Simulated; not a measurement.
Structure of liquid or glassy (it is in mid-quench) Si51N54 (periodic cell): The frame is taken from the quench, at a set temperature of 2392 K (mean kinetic temperature of the ramp that ends there 2885 K), run with the CHGNet potential and a short-range wall. N atoms were pushed apart under 1.9 Å during the dynamics, to hinder bonds among them. The volume is set by the preparation, not predicted. It is a model cell: composition and starting density were chosen by hand, and all elements were melted together. Formal charges leave 42 electrons over. Levels lie close to the Fermi energy in this frame, and no moments were tried. The stretch lasted under a few ps.

```xyz
105
Lattice="10.8646 0.0000 0.0000 0.0000 10.8646 0.0000 0.0000 0.0000 10.8646" Properties=species:S:1:pos:R:3 pbc="T T T"
Si     4.6806     5.5941     0.0799
Si     4.2757     8.0913     5.2815
Si     4.0178     2.8080     4.1821
Si     4.5611     0.9850     6.6948
Si    10.2546     4.5099     2.8719
Si     9.9323    10.4928     7.7905
Si     4.0860     9.1908     0.1924
Si     9.6859     7.3378     6.7438
Si     4.0542     0.3340     1.4330
Si     8.8472     5.9292     5.2653
Si     2.7455     8.9599     8.8612
Si     5.8712     6.0328     4.8032
Si     4.9506     7.5814     8.8774
Si     0.8166    10.1997     2.3105
Si     7.4719     5.6306     1.7253
Si     6.5905     3.0782     6.2874
Si     8.9460     2.8759     5.0817
Si     3.1162    10.2392     4.4292
Si     2.1800     2.4641     2.9165
Si     0.1657     9.4223     9.7493
Si     8.6010     8.4733     1.1782
Si     0.9570     1.0018     5.0259
Si     2.8974     7.2626     2.0961
Si     7.5219     6.6981     9.7449
Si     6.6593     3.5441     1.6383
Si     7.3172     9.0411     7.6422
Si     5.7670     7.5924     0.6155
Si     1.2259     5.3875     7.3972
Si     1.8626     7.7496     7.2400
Si     2.1736     6.5194     4.5487
Si    10.0378     6.0370    10.7962
Si     4.4663     4.9096     7.5767
Si     5.7091     0.3699     9.0726
Si     0.6793     3.4745     0.3514
Si     8.2119     8.0564     3.8484
Si     9.6383     1.0432     3.7308
Si     1.7657     6.0520    10.2215
Si     8.9093     4.3751     8.0307
Si    10.0581     1.0694     0.1879
Si     2.0697     0.7166     0.3117
Si     6.7750     0.2720     0.7766
Si     4.5018     2.7420     2.0953
Si     7.4963     0.1504     6.0533
Si     3.0821     3.0752     8.7103
Si     8.2364     2.2978    10.3064
Si     6.5021     2.9332     9.0459
Si    10.6953     7.3570     2.1496
Si     0.3307     2.8368     8.8104
Si     6.8577     1.4524     3.1286
Si     6.0828     9.7369     3.2971
Si     2.4768     0.2215     7.5629
N      6.2295    10.2666     7.5983
N      5.1629     0.0261     0.3165
N      6.1731     1.4534     6.0868
N     10.2248     7.7336     0.1553
N      3.3174     3.8465     2.9566
N      5.8736     6.1265     1.3448
N      5.2190     3.1404     7.9675
N      3.4012     1.6078     7.9437
N      7.8829     1.4535     4.6549
N      1.3707     7.1443     2.6100
N      8.6870     5.8634     9.6148
N      0.4697     5.1037    10.6370
N      9.4059     4.3981     4.3641
N      1.7988     2.8487     9.6227
N     10.7560     4.3623     7.9071
N      7.1710    10.0443     1.9931
N      1.4913     6.7634     8.4828
N      2.4782    10.3281     2.0597
N      6.9338     3.0610     3.3609
N     10.1380     0.0949     9.3940
N      2.6879     4.4472     7.7590
N      8.0850     3.4406     9.3084
N      9.6279     8.6121     8.3194
N      9.1769     7.8814     5.1872
N     10.6110     2.1019     5.1546
N      4.6898    10.7430     3.7033
N      7.7100     2.0788     1.1508
N      0.9418     5.6835     5.6464
N      6.7983     1.1556    10.0966
N      9.6389     5.6849     1.7310
N      7.6815     7.2927     0.5341
N      3.8131     6.5692     3.6868
N      7.1251     9.3076     4.7847
N      5.9873     8.1136     5.4107
N      7.4251     5.9955     3.9397
N      9.3050     8.5339     2.6903
N      3.2052     5.3699     0.7304
N      2.9991     7.3618     5.9512
N      5.2889     4.7008     6.0242
N      3.0437     8.2135     0.9075
N      2.5440     1.2402     4.3658
N      0.6129     0.8703     1.0040
N      2.8342    10.4621    10.1620
N      8.3169     3.2157     6.6954
N     10.2912     2.7789    10.5202
N      0.2534    10.3574     3.8939
N      0.8335     3.4016     2.9173
N      3.5204    10.5886     6.1821
N      7.0584     7.5100     8.2942
N      3.0813     1.7789     1.0289
N      5.4747     8.6520     9.9954
N      8.4314     5.8805     6.9356
N      0.8536     0.1025     6.8387
N      4.5606     5.8476     9.0308
```

All values below come from PBE, scalar-relativistic without spin-orbit coupling (plane waves to 420 eV, PAW). Sampling: the zone centre alone; Fermi-Dirac width 0.1 eV; no spin polarisation. One k-point is coarse where levels lie close to the Fermi energy, as here: forces can move by some tenths of an eV/Å on a denser mesh.

**Question.** What static pressure (without the ions' kinetic part) does the frame have on this sampling and cutoff?

**Answer.** 5.44 GPa

**Question.** What forces act on the atoms?

**Answer.** 
```json
[
 {"atom": "Si1", "Fx": "2.28", "Fy": "-1.13", "Fz": "-1.77"},
 {"atom": "Si2", "Fx": "1.08", "Fy": "1.64", "Fz": "-3.34"},
 {"atom": "Si3", "Fx": "2.15", "Fy": "-1.00", "Fz": "5.67"},
 {"atom": "Si4", "Fx": "1.70", "Fy": "1.21", "Fz": "0.60"},
 {"atom": "Si5", "Fx": "2.43", "Fy": "-3.19", "Fz": "1.52"},
 {"atom": "Si6", "Fx": "0.40", "Fy": "-0.32", "Fz": "-2.79"},
 {"atom": "Si7", "Fx": "1.13", "Fy": "2.17", "Fz": "-2.66"},
 {"atom": "Si8", "Fx": "1.29", "Fy": "3.15", "Fz": "4.11"},
 {"atom": "Si9", "Fx": "-2.92", "Fy": "1.05", "Fz": "7.23"},
 {"atom": "Si10", "Fx": "-1.73", "Fy": "-2.70", "Fz": "-3.44"},
 {"atom": "Si11", "Fx": "-0.68", "Fy": "3.21", "Fz": "1.03"},
 {"atom": "Si12", "Fx": "-1.42", "Fy": "1.15", "Fz": "1.42"},
 {"atom": "Si13", "Fx": "-0.10", "Fy": "-1.93", "Fz": "-3.75"},
 {"atom": "Si14", "Fx": "-0.15", "Fy": "0.00", "Fz": "-1.78"},
 {"atom": "Si15", "Fx": "0.73", "Fy": "1.25", "Fz": "0.79"},
 {"atom": "Si16", "Fx": "-2.32", "Fy": "1.86", "Fz": "0.78"},
 {"atom": "Si17", "Fx": "2.28", "Fy": "0.38", "Fz": "1.67"},
 {"atom": "Si18", "Fx": "2.05", "Fy": "0.29", "Fz": "-0.86"},
 {"atom": "Si19", "Fx": "-1.35", "Fy": "-0.53", "Fz": "-1.64"},
 {"atom": "Si20", "Fx": "-0.90", "Fy": "-2.44", "Fz": "-0.36"},
 {"atom": "Si21", "Fx": "0.92", "Fy": "4.76", "Fz": "-2.71"},
 {"atom": "Si22", "Fx": "-1.24", "Fy": "-4.21", "Fz": "2.37"},
 {"atom": "Si23", "Fx": "3.34", "Fy": "-5.68", "Fz": "2.98"},
 {"atom": "Si24", "Fx": "-9.66", "Fy": "7.84", "Fz": "-0.98"},
 {"atom": "Si25", "Fx": "0.84", "Fy": "-2.42", "Fz": "0.14"},
 {"atom": "Si26", "Fx": "1.90", "Fy": "-2.77", "Fz": "0.11"},
 {"atom": "Si27", "Fx": "1.73", "Fy": "3.33", "Fz": "0.13"},
 {"atom": "Si28", "Fx": "-0.64", "Fy": "-2.11", "Fz": "-1.78"},
 {"atom": "Si29", "Fx": "-1.11", "Fy": "2.57", "Fz": "-3.02"},
 {"atom": "Si30", "Fx": "-0.26", "Fy": "-1.28", "Fz": "1.92"},
 {"atom": "Si31", "Fx": "-4.73", "Fy": "1.45", "Fz": "-0.84"},
 {"atom": "Si32", "Fx": "-0.55", "Fy": "-1.55", "Fz": "0.17"},
 {"atom": "Si33", "Fx": "-1.42", "Fy": "-1.52", "Fz": "-1.85"},
 {"atom": "Si34", "Fx": "4.96", "Fy": "1.20", "Fz": "1.59"},
 {"atom": "Si35", "Fx": "-3.07", "Fy": "0.65", "Fz": "2.24"},
 {"atom": "Si36", "Fx": "1.40", "Fy": "-1.60", "Fz": "-1.21"},
 {"atom": "Si37", "Fx": "4.28", "Fy": "1.82", "Fz": "0.09"},
 {"atom": "Si38", "Fx": "1.59", "Fy": "2.84", "Fz": "-1.57"},
 {"atom": "Si39", "Fx": "-2.54", "Fy": "-1.41", "Fz": "-2.86"},
 {"atom": "Si40", "Fx": "-0.03", "Fy": "-2.11", "Fz": "-1.91"},
 {"atom": "Si41", "Fx": "2.39", "Fy": "2.77", "Fz": "0.79"},
 {"atom": "Si42", "Fx": "0.66", "Fy": "0.23", "Fz": "-3.45"},
 {"atom": "Si43", "Fx": "-0.20", "Fy": "0.10", "Fz": "0.21"},
 {"atom": "Si44", "Fx": "2.82", "Fy": "0.39", "Fz": "-2.26"},
 {"atom": "Si45", "Fx": "3.36", "Fy": "-7.39", "Fz": "8.43"},
 {"atom": "Si46", "Fx": "-4.84", "Fy": "0.38", "Fz": "0.95"},
 {"atom": "Si47", "Fx": "-2.67", "Fy": "2.58", "Fz": "-2.48"},
 {"atom": "Si48", "Fx": "-2.79", "Fy": "-0.07", "Fz": "-1.51"},
 {"atom": "Si49", "Fx": "0.04", "Fy": "-1.17", "Fz": "0.40"},
 {"atom": "Si50", "Fx": "-0.74", "Fy": "0.44", "Fz": "1.01"},
 {"atom": "Si51", "Fx": "-2.79", "Fy": "-3.16", "Fz": "-0.77"},
 {"atom": "N52", "Fx": "-0.04", "Fy": "1.52", "Fz": "0.74"},
 {"atom": "N53", "Fx": "-0.28", "Fy": "-1.72", "Fz": "-1.33"},
 {"atom": "N54", "Fx": "-2.07", "Fy": "-1.83", "Fz": "0.99"},
 {"atom": "N55", "Fx": "0.90", "Fy": "0.72", "Fz": "3.19"},
 {"atom": "N56", "Fx": "0.34", "Fy": "-1.25", "Fz": "0.19"},
 {"atom": "N57", "Fx": "-2.89", "Fy": "-3.68", "Fz": "1.94"},
 {"atom": "N58", "Fx": "1.18", "Fy": "3.22", "Fz": "-0.36"},
 {"atom": "N59", "Fx": "-0.73", "Fy": "-1.08", "Fz": "-1.92"},
 {"atom": "N60", "Fx": "4.21", "Fy": "-2.27", "Fz": "0.16"},
 {"atom": "N61", "Fx": "-1.22", "Fy": "-1.56", "Fz": "4.32"},
 {"atom": "N62", "Fx": "12.55", "Fy": "-9.34", "Fz": "-0.81"},
 {"atom": "N63", "Fx": "1.75", "Fy": "-0.74", "Fz": "-0.36"},
 {"atom": "N64", "Fx": "0.28", "Fy": "1.59", "Fz": "-0.12"},
 {"atom": "N65", "Fx": "-2.99", "Fy": "-1.11", "Fz": "4.60"},
 {"atom": "N66", "Fx": "-1.36", "Fy": "-1.44", "Fz": "1.46"},
 {"atom": "N67", "Fx": "1.49", "Fy": "-1.33", "Fz": "-0.23"},
 {"atom": "N68", "Fx": "-1.10", "Fy": "-4.35", "Fz": "3.04"},
 {"atom": "N69", "Fx": "2.35", "Fy": "1.47", "Fz": "0.08"},
 {"atom": "N70", "Fx": "-1.52", "Fy": "4.42", "Fz": "0.36"},
 {"atom": "N71", "Fx": "1.52", "Fy": "-0.28", "Fz": "2.43"},
 {"atom": "N72", "Fx": "1.92", "Fy": "-0.01", "Fz": "-1.36"},
 {"atom": "N73", "Fx": "-0.45", "Fy": "4.78", "Fz": "-5.97"},
 {"atom": "N74", "Fx": "0.19", "Fy": "1.92", "Fz": "-2.70"},
 {"atom": "N75", "Fx": "1.57", "Fy": "-4.27", "Fz": "2.25"},
 {"atom": "N76", "Fx": "-3.95", "Fy": "-0.05", "Fz": "-1.49"},
 {"atom": "N77", "Fx": "1.58", "Fy": "-1.31", "Fz": "-2.14"},
 {"atom": "N78", "Fx": "-1.19", "Fy": "1.44", "Fz": "0.18"},
 {"atom": "N79", "Fx": "1.88", "Fy": "1.11", "Fz": "-0.82"},
 {"atom": "N80", "Fx": "2.57", "Fy": "0.65", "Fz": "-2.76"},
 {"atom": "N81", "Fx": "0.23", "Fy": "0.33", "Fz": "0.94"},
 {"atom": "N82", "Fx": "-2.35", "Fy": "-0.67", "Fz": "0.58"},
 {"atom": "N83", "Fx": "-1.66", "Fy": "1.67", "Fz": "-0.82"},
 {"atom": "N84", "Fx": "-0.83", "Fy": "1.78", "Fz": "-2.16"},
 {"atom": "N85", "Fx": "-0.04", "Fy": "-2.34", "Fz": "0.74"},
 {"atom": "N86", "Fx": "0.11", "Fy": "2.01", "Fz": "0.10"},
 {"atom": "N87", "Fx": "2.83", "Fy": "-2.29", "Fz": "-0.89"},
 {"atom": "N88", "Fx": "-4.02", "Fy": "1.23", "Fz": "-0.74"},
 {"atom": "N89", "Fx": "-3.13", "Fy": "-1.56", "Fz": "1.81"},
 {"atom": "N90", "Fx": "2.68", "Fy": "1.03", "Fz": "-1.70"},
 {"atom": "N91", "Fx": "-0.16", "Fy": "0.82", "Fz": "-3.08"},
 {"atom": "N92", "Fx": "-1.43", "Fy": "2.26", "Fz": "-1.88"},
 {"atom": "N93", "Fx": "-1.43", "Fy": "-1.03", "Fz": "2.01"},
 {"atom": "N94", "Fx": "1.21", "Fy": "-1.25", "Fz": "0.40"},
 {"atom": "N95", "Fx": "-1.27", "Fy": "0.34", "Fz": "-0.63"},
 {"atom": "N96", "Fx": "-3.30", "Fy": "-1.58", "Fz": "-2.70"},
 {"atom": "N97", "Fx": "-0.39", "Fy": "3.84", "Fz": "2.43"},
 {"atom": "N98", "Fx": "-4.34", "Fy": "2.50", "Fz": "-1.46"},
 {"atom": "N99", "Fx": "0.68", "Fy": "0.68", "Fz": "0.61"},
 {"atom": "N100", "Fx": "-2.42", "Fy": "0.07", "Fz": "1.49"},
 {"atom": "N101", "Fx": "2.38", "Fy": "3.26", "Fz": "2.90"},
 {"atom": "N102", "Fx": "-0.43", "Fy": "2.44", "Fz": "3.05"},
 {"atom": "N103", "Fx": "2.73", "Fy": "-0.11", "Fz": "-0.75"},
 {"atom": "N104", "Fx": "-0.11", "Fy": "1.02", "Fz": "-0.84"},
 {"atom": "N105", "Fx": "1.05", "Fy": "1.33", "Fz": "0.24"}
]
```
(forces in eV/Å)
